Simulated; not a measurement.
Fluorite AuAl2

All values below come from PBE (plane waves, PAW).

Run with plane-wave cutoff 500 eV, 18×18×1 k mesh (along the axes of the cell as run), Fermi–Dirac smearing 0.1 eV, scalar-relativistic PAW data made under PBE.

Cell: relaxed at this level.

| Item | Result |
|---|---|
| surface energy of the (111) face | 1.07 J/m² |
| work function of the (111) face | 4.33 eV |

The slab of 18 atoms is relaxed and unreconstructed.

Spin–orbit coupling is not included; it can shift volumes and moduli of such heavy elements.

Static lattice: no zero-point or thermal effects.

It cost very roughly 9 core-minutes of CPU time.
